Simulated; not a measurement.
# Response to strain in Pt

The reference is Pt in the fcc (Cu type) structure (space group Fm-3m, No. 225; a = 3.972 Å; relaxed with 0.1 eV smearing). Axes: x, y, z lie along the cube axes.

Strains are applied to the cell and any free atomic positions relax; under biaxial strain the out-of-plane vector relaxes too; under stress the whole cell relaxes.

All numbers come from PBE, without spin-orbit coupling.

Notes on the quantities. pressure: mean of the normal stresses, compression positive; energy relative to the base: free energy F.

```tsv
case	pressure	energy relative to the base	volume per atom	space group
base	0.0 GPa	0 meV/atom	15.67 Å³	Fm-3m (No. 225)
biaxial strain −3.17 %, plane normal [001], relaxed out of plane	6.1 GPa	+26 meV/atom	15.35 Å³	I4/mmm (No. 139)
biaxial strain −0.31 %, plane normal [001], relaxed out of plane	0.5 GPa	+0.2 meV/atom	15.64 Å³	I4/mmm (No. 139)
biaxial strain −0.17 %, plane normal [110], relaxed out of plane	0.3 GPa	+0.1 meV/atom	15.65 Å³	Immm (No. 71)
biaxial strain +4.02 %, plane normal [110], relaxed out of plane	-8.6 GPa	+51 meV/atom	16.39 Å³	Immm (No. 71)
biaxial strain +0.45 %, plane normal [111], relaxed out of plane	?	+0.6 meV/atom	15.73 Å³	R-3m (No. 166)
biaxial strain +1.32 %, plane normal [111], relaxed out of plane	-2.5 GPa	?	15.85 Å³	R-3m (No. 166)
isotropic strain −3.60 %	36.5 GPa	+165 meV/atom	14.04 Å³	Fm-3m (No. 225)
uniaxial strain ε_xx = −3.09 %	8.5 GPa	+15 meV/atom	15.18 Å³	I4/mmm (No. 139)
uniaxial stress, 1 GPa tension along x	–	+0.4 meV/atom	15.69 Å³	I4/mmm (No. 139)
```

Problem. Some entries are withheld; estimate them.

Solution. 
- biaxial strain +0.45 %, plane normal [111], relaxed out of plane, pressure: -0.9 GPa
- biaxial strain +1.32 %, plane normal [111], relaxed out of plane, energy relative to the base: +5.0 meV/atom

A biaxial case was relaxed in a doubled cell and then solved in the primitive one. Stability under load was not tested beyond the relaxation. The final runs are not spin-polarised. Pt lies near a magnetic instability that expansion can trigger; it was not tested.
